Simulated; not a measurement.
A 64-atom cell of N on the As site in zinc-blende GaAs, charge 0, off equilibrium (a step of a relaxation). Method: PBE, PAW (plane waves to 420 eV). 2×2×2 shifted k-points, no spin polarisation. The relaxation began from host sites, with small random moves. Other starts of this defect can end lower.

```
64
Lattice="11.491 0.000 0.000 0.000 0.000 -11.491 0.000 11.491 0.000" Properties=species:S:1:pos:R:3 pbc="T T T"
Ga     0.004    -0.001    -0.002
Ga     0.104     2.944    -2.753
Ga     2.738     3.009    -0.093
Ga     2.875     0.009    -2.870
N      1.427     4.297    -1.412
As     1.433     1.457    -4.284
As     4.277     1.468    -1.428
As     4.290     4.303    -4.289
Ga     0.116     5.651    -0.127
Ga     0.003     8.614    -2.868
Ga     2.873     8.612    -0.004
Ga     2.802     5.642    -2.790
As     1.436    10.056    -1.436
As     1.438     7.159    -4.285
As     4.291     7.160    -1.442
As     4.309    10.054    -4.310
Ga     0.002     0.001    -5.741
Ga    -0.005     2.871    -8.622
Ga     2.866     2.876    -5.746
Ga     2.867     0.005    -8.627
As     1.437     4.308    -7.185
As     1.436     1.459   -10.072
As     4.307     1.440    -7.184
As     4.282     4.308   -10.082
Ga     0.002     5.740    -5.744
Ga     0.006     8.613    -8.627
Ga     2.870     8.606    -5.739
Ga     2.871     5.739    -8.621
As     1.441    10.054    -7.184
As     1.435     7.155   -10.080
As     4.308     7.178    -7.185
As     4.305    10.056   -10.056
Ga     5.733     0.012    -0.008
Ga     5.747     2.872    -2.868
Ga     8.619     2.878     0.002
Ga     8.620     0.002    -2.867
As     7.179     4.311    -1.434
As     7.183     1.437    -4.310
As    10.072     1.453    -1.437
As    10.082     4.297    -4.284
Ga     5.738     5.744     0.000
Ga     5.739     8.616    -2.874
Ga     8.625     8.607     0.000
Ga     8.619     5.742    -2.877
As     7.182    10.052    -1.431
As     7.179     7.180    -4.306
As    10.076     7.159    -1.437
As    10.057    10.053    -4.304
Ga     5.748     0.004    -5.743
Ga     5.740     2.875    -8.630
Ga     8.629     2.878    -5.742
Ga     8.616    -0.003    -8.621
As     7.179     4.311    -7.185
As     7.181     1.434   -10.061
As    10.055     1.438    -7.181
As    10.076     4.319   -10.077
Ga     5.737     5.745    -5.742
Ga     5.745     8.625    -8.619
Ga     8.624     8.614    -5.743
Ga     8.622     5.741    -8.628
As     7.181    10.056    -7.178
As     7.178     7.180   -10.057
As    10.056     7.180    -7.181
As    10.054    10.051   -10.055
```

### Question
Which atoms (counted from 1) feel the largest forces, and how much energy is released by the end of this relaxation?

### Answer

```json
[
 {"atom": "Ga2", "Fx": "0.64", "Fy": "0.84", "Fz": "0.62", "size (eV/Å)": "1.22"},
 {"atom": "Ga12", "Fx": "-0.78", "Fy": "-0.59", "Fz": "0.72", "size (eV/Å)": "1.22"},
 {"atom": "Ga9", "Fx": "0.64", "Fy": "-0.83", "Fz": "-0.57", "size (eV/Å)": "1.20"},
 {"atom": "Ga3", "Fx": "-0.65", "Fy": "0.57", "Fz": "-0.81", "size (eV/Å)": "1.18"},
 {"atom": "As56", "Fx": "0.15", "Fy": "-0.06", "Fz": "-0.15", "size (eV/Å)": "0.22"}
]
```
Relaxation lowers the energy by 0.62 eV.
